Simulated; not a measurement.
Consider this model of liquid or glassy (it is in mid-quench) W24Si24. The frame is taken from the quench, at a set temperature of 1885 K (mean kinetic temperature of the ramp that ends there 2126 K), run with the CHGNet potential and a short-range wall. The volume is set by the preparation, not predicted. It is a model cell: composition and starting density were chosen by hand, and all elements were melted together. Levels lie close to the Fermi energy in this frame, and no moments were tried. The stretch lasted under a few ps.

```xyz
48
Lattice="9.0319 0.0000 0.0000 0.0000 9.0319 0.0000 0.0000 0.0000 9.0319" Properties=species:S:1:pos:R:3 pbc="T T T"
W      1.7880     7.9472     3.1595
W      8.3615     7.0438     4.2899
W      0.2456     4.5836     5.4027
W      3.3944     4.3941     4.3057
W      2.6835     2.2556     6.2079
W      2.1110     6.4552     5.2947
W      2.6817     3.5193     1.4413
W      0.1406     6.6611     7.0469
W      5.9288     0.7865     1.2727
W      6.7562     5.7905     8.7253
W      5.9304     1.1974     7.7496
W      8.4356     0.6659     3.0714
W      0.9179     6.4044     0.8201
W      1.2710     2.8038     3.6217
W      7.2588     2.8726     2.6757
W      8.0942     1.4727     0.4182
W      4.5586     6.7644     4.5372
W      3.4503     1.0058     3.2826
W      4.9318     4.2954     6.3031
W      1.2333     8.9097     8.1605
W      5.4036     7.6910     6.8076
W      2.1613     4.5204     7.5948
W      4.1120     5.4117     0.0014
W      5.2006     1.8110     4.6837
Si     4.8998     2.8196     2.3326
Si     6.8751     0.0754     5.5627
Si     1.0603     5.3289     3.0960
Si     5.9556     3.4122     0.2759
Si     7.4248     3.5406     7.1133
Si     5.3459     7.7667     0.3312
Si     3.4795     0.3516     7.8176
Si     1.5467     0.9042     1.6523
Si     8.4093     2.2092     5.2091
Si     0.2952     3.5896     1.4066
Si     0.4691     2.0582     7.3226
Si     3.6569     8.3167     1.5808
Si     0.6911     8.8631     5.4416
Si     3.3507     5.8831     2.4139
Si     6.0221     8.1711     3.2947
Si     3.7917     2.9137     8.2596
Si     8.8648     4.3855     8.3591
Si     3.2619     8.7041     5.3546
Si     6.8596     5.8063     5.8883
Si     6.7985     5.3607     2.0358
Si     7.9218     8.4063     8.0838
Si     6.0000     4.3926     4.1329
Si     2.8369     6.9821     7.7587
Si     8.0671     7.5659     1.6189
```

All values below come from PBE, scalar-relativistic without spin-orbit coupling (plane waves to 420 eV, PAW). Sampling: one k-point at (1/4, 1/4, 1/4); Fermi-Dirac width 0.1 eV; no spin polarisation. One k-point is coarse where levels lie close to the Fermi energy, as here: forces can move by some tenths of an eV/Å on a denser mesh.

**Question.** What static pressure (without the ions' kinetic part) does the frame have on this sampling and cutoff?

**Answer.** 69.8 kbar

**Question.** Which atoms bear the largest forces, and how large is the r.m.s. force component?

**Answer.** Si29 (4.88 eV/Å along [-0.83, -0.38, -0.42]), W9 (3.90 eV/Å along [-0.45, 0.06, 0.89]), W13 (3.64 eV/Å along [0.54, -0.71, -0.46]), W24 (3.62 eV/Å along [0.78, 0.34, 0.52]), Si41 (3.42 eV/Å along [0.71, 0.58, 0.41]), Si30 (3.35 eV/Å along [0.45, -0.62, -0.64]), W19 (3.24 eV/Å along [0.00, -0.20, 0.98]), Si45 (3.15 eV/Å along [-0.98, 0.12, 0.17]). The r.m.s. component is 1.33 eV/Å.
